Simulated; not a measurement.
## Effect of biaxial strain +2.50 %, plane normal [111], relaxed out of plane on TiPt3

The parent structure is TiPt3 in the Cu3Au type structure (space group Pm-3m, No. 221; a = 3.948 Å; relaxed with 0.1 eV smearing). Axes: x, y, z lie along the cube axes.

One thing is altered: biaxial strain +2.50 %, plane normal [111], relaxed out of plane (Cartesian); in-plane vectors clamped, the third vector and the atoms free.

Calculations: PBE, no spin-orbit coupling. Γ-centred 15×15×15 mesh, Fermi–Dirac width 0.1 eV.

The energy grows by 25 meV/atom and the pressure (mean of the normal stresses, compression positive) goes from zero to -6.4 GPa. The band gap is still zero and the out-of-plane strain amounts to -1.74 %. The ratio −ε⊥/ε∥ is 0.70 and the mean in-plane stress (compression positive) comes out as -9.6 GPa.

Final structure (turned so that z lies along the plane normal):

```
CELL_PARAMETERS angstrom
      5.72317     0.00000     0.00000
      2.86158     4.95641     0.00000
      2.86158    -1.65214     2.23983
ATOMIC_POSITIONS crystal
  Ti 0.00000 0.00000 0.00000
  Pt 0.00000 0.50000 0.00000
  Pt 0.50000 0.00000 0.00000
  Pt 0.50000 0.50000 0.00000
```

No phonon test of stability was made. All final runs are without spin polarisation.
